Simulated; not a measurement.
Worked example: self-consistent single point of YSi2 (C2/c, 6 atoms in the cell) in the unnamed code.

Method: LDA (PW92), default PAW files made with PBE (plane waves; the unnamed code).

The change in words: the bulk crystal; kpoints.mp_grid.grid: 9 7 1 → 9 9 5. Reference geometry, an unrelaxed (001) slab of YSi2 with vacuum along the third axis:
```
YSi2
1.0
    3.95688     0.00000     0.00000
   -3.95518     3.95688     0.00000
    0.00000     0.00000    20.05070
Si Y
4 2
Direct
  0.82627   0.78734   0.53096
  0.32144   0.28651   0.46904
  0.83991   0.79416   0.65089
  0.30780   0.27969   0.34912
  0.83309   0.29100   0.59092
  0.31462   0.78285   0.40908
```

Reference input (self-consistent single point, DFT, LDA (PW92), plane waves, default PAW files made with PBE): basis.ecutwfc = 420 eV; kpoints.mp_grid.grid = 9 7 1; hamiltonian.xc = lda; hamiltonian.pseudopotentials = {kind: paw} (the program's default PAW files); scf.occupations.method = gaussian; scf.occupations.width = 0.1 eV. This run's input differs from it in these lines:

Unnamed-code input:
```diff
@@ -2,12 +2,12 @@
   lattice:
-    - [3.956876, 0.000000, 0.000000]
-    - [-3.955177, 3.956875, 0.000000]
-    - [0.000000, 0.000000, 20.050703]
+    - [2.798534, -2.797333, 0.000000]
+    - [2.798534, 2.797333, 0.000000]
+    - [-2.695191, 0.000000, 7.292226]
   atoms:
-    - { symbol: Si, position: [0.826269, 0.787344, 0.530959] }
-    - { symbol: Si, position: [0.321441, 0.286511, 0.469041] }
-    - { symbol: Si, position: [0.839905, 0.794163, 0.650885] }
-    - { symbol: Si, position: [0.307805, 0.279692, 0.349115] }
-    - { symbol: Y, position: [0.833087, 0.291003, 0.590922] }
-    - { symbol: Y, position: [0.314623, 0.782852, 0.409078] }
+    - { symbol: Y, position: [0.625540, 0.374460, 0.750000] }
+    - { symbol: Y, position: [0.374460, 0.625540, 0.250000] }
+    - { symbol: Si, position: [0.042990, 0.791410, 0.585130] }
+    - { symbol: Si, position: [0.957010, 0.208590, 0.414870] }
+    - { symbol: Si, position: [0.208590, 0.957010, 0.914870] }
+    - { symbol: Si, position: [0.791410, 0.042990, 0.085130] }
 basis:
@@ -15,3 +15,3 @@
 kpoints:
-  mp_grid: { grid: [9, 7, 1] }
+  mp_grid: { grid: [9, 9, 5] }
 hamiltonian:
```

Log, with long lists cut:

```
SCF iter   1: F=—  HF=-9929.496240 eV  |F-HF|=—  |Δ(HF+E_count)|=         —  Δρ=4.86e-3  dr2=1.82e-2  ethr=1.77e-3  ⟨swp⟩=6.2  Hψ=14996  notcnv=0
all-band conjugate gradients solve this SCF's bands
preconditioner: auto → Kerker (q_TF=auto, 2.271 Å⁻¹)
SCF iter   2: F=—  HF=-9929.491178 eV  |F-HF|=—  |Δ(HF+E_count)|=   5.06e-3  Δρ=2.78e-3  dr2=6.47e-3  ethr=4.79e-5  ⟨swp⟩=1.1  Hψ=3818  notcnv=0  defer=1
SCF iter   3: F=—  HF=-9929.489087 eV  |F-HF|=—  |Δ(HF+E_count)|=   2.09e-3  Δρ=3.17e-4  dr2=1.04e-4  ethr=1.70e-5  ⟨swp⟩=3.0  Hψ=4997  notcnv=0  defer=1
SCF iter   4: F=—  HF=-9929.489055 eV  |F-HF|=—  |Δ(HF+E_count)|=   3.13e-5  Δρ=2.81e-5  dr2=7.19e-7  ethr=2.73e-7  ⟨swp⟩=3.0  Hψ=4118  notcnv=0  defer=1
SCF iter   5: F=—  HF=-9929.489055 eV  |F-HF|=—  |Δ(HF+E_count)|=   3.51e-8  Δρ=9.12e-6  dr2=8.79e-8  ethr=1.89e-9  ⟨swp⟩=2.5  Hψ=4979  notcnv=0  defer=1
SCF iter   6: F=-9929.489055 eV  HF=-9929.489055 eV  |F-HF|=1.11e-9  |Δ(HF+E_count)|=   4.44e-9  Δρ=1.48e-6  dr2=3.14e-9  ethr=2.31e-10  ⟨swp⟩=6.4  Hψ=13257  notcnv=0
SCF 1 converged in 6 iterations: F = -9929.489055 eV  dr2 = 3.14e-9
Free energy (F): -9929.489055 eV
Internal energy: -9929.478093 eV  (E = F + TS)
E sigma→0 (E₀):  -9929.483574 eV
Entropy (-TS):   -0.010962 eV (-1.827 meV/atom)
Fermi energy:    10.800541 eV
--- Forces (eV/Å), atoms counted from 1 ---
  atom   1  Y     -0.00000000     0.02074989     0.00000000
  atom   2  Y      0.00000000    -0.02074989    -0.00000000
  atom   3  Si    -0.01107170    -0.00050241     0.11918371
  atom   4  Si     0.01107170     0.00050241    -0.11918371
  atom   5  Si     0.01107170    -0.00050241    -0.11918371
  atom   6  Si    -0.01107170     0.00050241     0.11918371
--- Stress (GPa, compression-positive) ---
       -3.725078       0.000000      -0.335013
        0.000000      -3.844614      -0.000000
       -0.335013      -0.000000      -3.478866
  P = ⅓ Tr σ = -3.6829 GPa (-36.829 kbar)
  The stress holds the Pulay correction. Without it, at fixed plane waves, as pw.x and ABINIT print it: P = -3.7124 GPa
```

The run converged in 6 iterations. Against the reference run of the slab, which has two surfaces, the free energy falls by 383 meV/atom and the largest force goes from 1.025 to 0.120 eV/Å.

The starting cell comes from a database of computed structures (which also holds hypothetical and non-ambient phases and stackings), without a prior relaxation at this level. Its lattice was rescaled by up to half a per cent. With a pressure of about -4 GPa the cell is away from its equilibrium volume at this level. The unnamed code's pressure includes its estimate of the finite-basis (Pulay) stress.
